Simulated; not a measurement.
A run: a single point on TlInTe2 with a change (biaxial strain +1.83 %, plane normal [001], relaxed out of plane), its geometry relaxed with PBEsol; r2SCAN, PAW, 500 eV (no spin-orbit coupling).

Input:

Input:
```yaml
crystal:
  lattice:
    - [8.5567165009, 0, -0.0000000001]
    - [0, 8.5567165009, 0.0000000001]
    - [4.2783582505, -4.2783582505, 3.5332664144]
  atoms:
    - { symbol: Tl, position: [0.25, 0.75, 0.5] }
    - { symbol: Tl, position: [0.75, 0.25, 0.5] }
    - { symbol: In, position: [0.25, 0.25, 0.5] }
    - { symbol: In, position: [0.75, 0.75, 0.5] }
    - { symbol: Te, position: [0.1825375402, 0.3174624598, 1] }
    - { symbol: Te, position: [0.8174624598, 0.6825375402, 1] }
    - { symbol: Te, position: [0.6825375402, 0.1825375402, 0] }
    - { symbol: Te, position: [0.3174624598, 0.8174624598, 0] }
basis: { ecutwfc: 500, ecutrho_ratio: 4, xc_grid: 4, fft_grid_basis: typed }
kpoints: { mp_grid: { grid: [6, 6, 6] } }
hamiltonian:
  xc: r2scan
  dispersion: none
  pseudopotentials: { kind: paw }
scf: { occupations: { method: fermi_dirac, width: 0.05 }, convergence: { dr2_threshold: 0.0000000008 } }
output: { forces: true, stress: true }
checkpoint: { write: state.ck, write_every: 1000 }
```

Output (explanatory and most iteration lines left out):

```
Pseudopotential: Tl, paw, valence charge 13
Pseudopotential: In, paw, valence charge 13
Pseudopotential: Te, paw, valence charge 16
Crystal: 8 atoms, lattice volume = 258.697 Å³
Basis set: ecut = 500 eV, 6589 PW (Γ), exchange–correlation on 256×256×216 points (64 copies of the dense FFT grid, shifted against one another)
Bands: 66, of which v1, the nominal top of the filled ones, is band 58 counted from 1 (57 counted from 0)
Symmetry: 16 space group operations
Space group: I4/mcm (ITA 140), of the structure as read, at distance tolerance 6.4e-5 Å
k-points: 30 of 216
Functional: x = r2scan, c = r2scan; τ floored in thin density (d = 2e-4 eV/Å³)
SCF iter   1: F=—  HF=-62123.958140 eV  |F-HF|=—  |Δ(HF+E_count)|=         —  Δρ=5.96e-3  dr2=7.09e-2  dr2_τ=1.86e-2  ethr=1.77e-3  ⟨swp⟩=6.5  Hψ=8091  notcnv=0  defer=5
SCF iter   2: F=—  HF=-62123.970303 eV  |F-HF|=—  |Δ(HF+E_count)|=   1.22e-2  Δρ=2.56e-3  dr2=1.61e-2  dr2_τ=8.36e-4  ethr=6.11e-5  ⟨swp⟩=2.0  Hψ=3577  notcnv=0  defer=61
SCF 1 converged in 9 iterations: F = -62123.970478 eV  dr2 = 7.66e-11
SCF converged after 9 iterations
Free energy (F): -62123.970478 eV
Internal energy: -62123.970474 eV  (E = F + TS)
E sigma→0 (E₀):  -62123.970476 eV
Entropy (-TS):   -0.000004 eV (-0.001 meV/atom)
Fermi energy:    8.548082 eV
--- Forces (eV/Å), atoms counted from 1 ---
  atom   1  Tl    -0.00000000     0.00000000     0.00000000
  atom   2  Tl     0.00000000    -0.00000000    -0.00000000
  atom   3  In     0.00000000    -0.00000000    -0.00000000
  atom   4  In    -0.00000000     0.00000000     0.00000000
  atom   5  Te    -0.10248542     0.10248542     0.00000000
  atom   6  Te     0.10248542    -0.10248542    -0.00000000
  atom   7  Te    -0.10248542    -0.10248542     0.00000000
  atom   8  Te     0.10248542     0.10248542    -0.00000000
--- Stress (GPa, compression-positive) ---
        0.832948      -0.000000       0.000000
       -0.000000       0.832948      -0.000000
        0.000000      -0.000000       2.007370
  P = ⅓ Tr σ = 1.2244 GPa (12.244 kbar)
```

Single points use the geometry relaxed with PBEsol. Spin-orbit coupling, missing from the scalar runs, can matter with Te and Tl. Stability against distortions was not tested. The cell was made from TlInTe₂ (space group I4/mcm, No. 140) by this change: biaxial strain +1.83 %, plane normal [001], relaxed out of plane.
